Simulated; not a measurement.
# LaMnO3, pressure series

Consider LaMnO3 (space group R-3c, No. 167; ferromagnetic).

Space group R-3c, hexagonal axes (No. 167); a = b = 5.5041 Å, c = 13.1960 Å, α = β = 90.00°, γ = 120.00°

| atom | site | symmetry | x | y | z |
|---|---|---|---|---|---|
| La | 6a | 32 | 0.0000 | 0.0000 | 0.2500 |
| Mn | 6b | -3. | 0.0000 | 0.0000 | 0.0000 |
| O | 18e | .2 | 0.4414 | 0.4414 | 0.2500 |
(The calculation used a cell of 10 atoms; values per cell refer to that cell.)

Cell and atoms are relaxed at each pressure.

The values are results of plane-wave PAW DFT at the PBEsol level (unnamed code 420 eV), no spin-orbit coupling, not measurements.

Notes on the quantities. enthalpy: H = E + PV relative to the base's energy. lattice parameter a: the base's cell is slightly too large against the trend of the rows under pressure, a numerical residue of its relaxation, so the step from the base to 0.3 GPa overstates the compression; take the trend from the rows under pressure.

```json
[
 {"change": "base", "enthalpy": "–", "lattice parameter a": "550.4 pm"},
 {"change": "pressure 0.3 GPa", "enthalpy": "+0.02 eV/atom", "lattice parameter a": "549.6 pm"},
 {"change": "pressure 0.7 GPa", "enthalpy": "+0.05 eV/atom", "lattice parameter a": "___"},
 {"change": "pressure 1.5 GPa", "enthalpy": "+0.11 eV/atom", "lattice parameter a": "___"},
 {"change": "pressure 3 GPa", "enthalpy": "+0.21 eV/atom", "lattice parameter a": "___"},
 {"change": "pressure 5 GPa", "enthalpy": "+0.35 eV/atom", "lattice parameter a": "___"},
 {"change": "pressure 7.5 GPa", "enthalpy": "+0.53 eV/atom", "lattice parameter a": "541.0 pm"}
]
```

Task: Fill in the withheld entries from the trend.

Result: 
- pressure 0.7 GPa, lattice parameter a: 549.1 pm
- pressure 1.5 GPa, lattice parameter a: 548.2 pm
- pressure 3 GPa, lattice parameter a: 546.3 pm
- pressure 5 GPa, lattice parameter a: 543.9 pm

Load acts through the strain it causes; cell and atoms are relaxed under it. Stability against distortions was not tested. No other phases were tried under pressure. No Hubbard U is applied and the magnetic state is the run's own (LaMnO3 ferromagnetic); other magnetic orders were not tried and can change the gap. In its common phase, real LaMnO3 is an antiferromagnetic insulator at low temperature.
